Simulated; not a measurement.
Functionals compared on H on the 1x1 (100) surface of monoclinic HfO2 (cut with top plane 2 O), one in a 1x1 cell, started at the site 'bridge O-O (span 5.2 Å)', in the program (plane waves, PAW). The structure was relaxed with PBE; the other rows are single points on it, each with its references at the same level. Cutoff 420 eV (500 eV for r2SCAN). The points keep PBE's geometry, so the relaxation of a polaron and the settling of charge on one site are left out.

Host crystal: monoclinic HfO2, with a band gap (PBE, scalar-relativistic without spin-orbit coupling).

Slab: 25 atoms, 9.3 Å thick at the start under the adsorbate (thin: gaps and levels are the slab's own); k 4x4x1, smearing 0.01 eV, dipole-corrected; 12 atoms held, the rest relaxed; no symmetry held; spin-polarised, no spin-orbit, no U, no dispersion correction. The starting moment vanished. With an odd number of electrons and no moment, the slab with H is a metal in these runs. At the end it is bonded to O. In PBE it is, or lies within 0.03 eV of, the lowest of the starts that converged. These notes are the PBE run's. RPBE: The program's check for a lower electronic state was not made. r2SCAN: The program's check for a lower electronic state was not made. Adsorption energies are against ½ H2(g). A negative adsorption energy means that the adsorbate is more stable on the surface than in its reference.

```csv
functional,adsorption energy (eV),highest filled level below the top vacuum level (eV),magnetic moment of the cell (μB),rough cost of the single point
PBE,1.02,2.45,0.00,–
RPBE,[?],[?],0.00,very roughly 7 core-minutes
r2SCAN,1.17,2.36,0.00,around 16 core-minutes (rough)
```

Question: Some entries are withheld; supply them.

Answer: 
- RPBE, adsorption energy (eV): 1.23
- RPBE, highest filled level below the top vacuum level (eV): 2.28

The program is an electronic-structure code.
